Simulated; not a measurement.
Take PbSe in the rock salt structure (space group Fm-3m, No. 225) as the base.

```
CELL_PARAMETERS angstrom
      0.00000     3.02042     3.02042
      3.02042     0.00000     3.02042
      3.02042     3.02042     0.00000
ATOMIC_POSITIONS crystal
  Pb 0.00000 0.00000 0.00000
  Se 0.50000 0.50000 0.50000
```

Cartesian axes are those of the cell as printed.

Level of theory: LDA, without spin-orbit coupling.

For the base:

Valley order: L along ⟨111⟩ 0.05 eV; a point along ⟨110⟩, about 0.6 Å⁻¹ from Γ 0.94 eV
Pressure: 0.0 GPa
Shortest interatomic distance: 3.020 Å

Now apply this change: uniaxial strain ε_zz = +1.00 %, all other strain components held at zero, atoms relaxed at fixed cell.

Task: What happens to the energy relative to the base, valley order, pressure and shortest interatomic distance?

Result: The energy goes up by 1.2 meV/atom; the valley order (the lowest conduction-band minima on the path, energy above the VBM, named in the base's zone) changes from L along ⟨111⟩ 0.05 eV; a point along ⟨110⟩, about 0.6 Å⁻¹ from Γ 0.94 eV to L along [1-11] (the four L valleys stay equivalent under this strain) 0.08 eV; a point along [1-10], about 0.6 Å⁻¹ from Γ 0.96 eV (this strain makes the in-plane ⟨110⟩ valleys differ from the out-of-plane ones, which the path doesn't cover); the pressure (mean of the normal stresses, compression positive) goes from zero to -0.5 GPa; the shortest interatomic distance stays 3.020 Å.

Spin-orbit coupling, missing from these runs, shifts the band edges of PbSe at L by more than the small gaps given here, so these gaps and their change hold only for the scalar-relativistic level. The levels and masses belong to the bands next to the band gap. Whether these cells are dynamically stable was not tested. The final runs are not spin-polarised.
